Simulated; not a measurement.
Cells marked so need not be the phases stable at ambient conditions, and some may be hypothetical.

The gap is the functional's own. No spin-orbit coupling. Mid-gap values are interpolated on the energy grid.

A. ZnSe (F-43m, zinc blende, 2 atoms a cell, 22.7 Å³ an atom), along the normal of (111)
B. Ba(CdP)2 (P-3m1, not sure to be the ambient phase, 5 atoms a cell, 26.0 Å³ an atom), along the normal of (110)
C. LiTaO3 (R3c, 10 atoms a cell, 10.5 Å³ an atom), along the normal of (101)

### Question
Put the candidates in order of mid-gap decay constant of the slowest evanescent state, highest first, for r2SCAN run with an electronic-structure code.

### Answer
C (0.42 1/Å), A (0.12 1/Å), B (0.09 1/Å)
